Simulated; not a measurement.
# ZnGeP2, response to strain

Take ZnGeP$_{2}$ in the chalcopyrite structure (space group I-42d, No. 122; a = 5.424 Å, c = 10.710 Å) as the base. Axes: x, y, z lie along a, b, c of the conventional cell.

Strains are applied to the cell and any free atomic positions relax.

Calculations: PBEsol (PAW; 420 eV plane waves; no SOC).

Notes on the quantities. energy relative to the base: free energy F.

```json
[
 {"uniaxial strain ε_zz (%)": "-3", "energy relative to the base (meV/atom)": "7.4"},
 {"uniaxial strain ε_zz (%)": "-2.25", "energy relative to the base (meV/atom)": "4.1"},
 {"uniaxial strain ε_zz (%)": "-1.5", "energy relative to the base (meV/atom)": "1.8"},
 {"uniaxial strain ε_zz (%)": "-0.75", "energy relative to the base (meV/atom)": "?"},
 {"uniaxial strain ε_zz (%)": "0", "energy relative to the base (meV/atom)": "0.0"}
]
```

### Question
Fit ΔE = Aε² + Bε³ (ε in %) to the rows shown and predict the withheld row.

### Answer
Least squares on the printed values gives A = 0.775 and B = -0.016 meV/atom (largest residual 0.0 meV/atom); this predicts 0.4 meV/atom, and the run gives 0.4 meV/atom, in agreement.

No phonon test of stability was made.
